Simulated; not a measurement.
Substrate model: Si(100) 2x1 dimer surface, one row of 4 dimers, 5 layers, bottom layer H-capped and fixed, every top atom capped by H; cell 7.7 x 15.3 Å; one H replaced by OH; about 5 Å thick over the host's atoms, 24 atoms held; the lower dihydride is canted and the layers over it are shifted sideways by a few tenths of an Å, alike in all states. These are PBE-D3(BJ) (plane waves to 420 eV, PAW) values and carry that method's errors. k mesh 2 x 1 x 1. The slab states were run without spin polarisation. No Hubbard U. A thicker slab, a larger cell or a denser mesh can move such energies by a tenth of an eV or more. No zero-point or entropy terms are included.

End point of the saddle search for this step: TiCl4 exchanges a ligand with a surface O-H group and HCl forms. Atoms near the reaction:

| atom | x (Å) | y (Å) | z (Å) |
|---|---|---|---|
| Si(34) | 4.045 | 8.339 | 7.535 |
| H(60) | 8.839 | 8.295 | 9.032 |
| H(62) | 4.624 | 12.095 | 9.000 |
| O(63) | 4.692 | 8.513 | 9.112 |
| H(64) | 5.616 | 9.324 | 9.367 |
| Ti(a0) | 5.028 | 7.673 | 10.792 |
| Cl(a1) | 6.692 | 9.834 | 10.294 |
| Cl(a2) | 4.765 | 8.560 | 12.782 |
| Cl(a3) | 6.692 | 6.254 | 10.660 |
| Cl(a4) | 3.233 | 6.394 | 10.675 |

Q: Which atoms move along the unstable mode, and how sharp is the barrier?

A: 
| atom | x | y | z (unit mode) |
|---|---|---|---|
| H(64) | 0.56 | 0.37 | 0.34 |
| Cl(a1) | 0.04 | 0.22 | -0.25 |
| Ti(a0) | -0.25 | -0.17 | -0.15 |
| O(63) | -0.17 | -0.26 | 0.07 |
The curvature along the mode is -4.1 eV/Å^2 (its overall sign is arbitrary for the vector); the point lies 0.47 eV over the start.
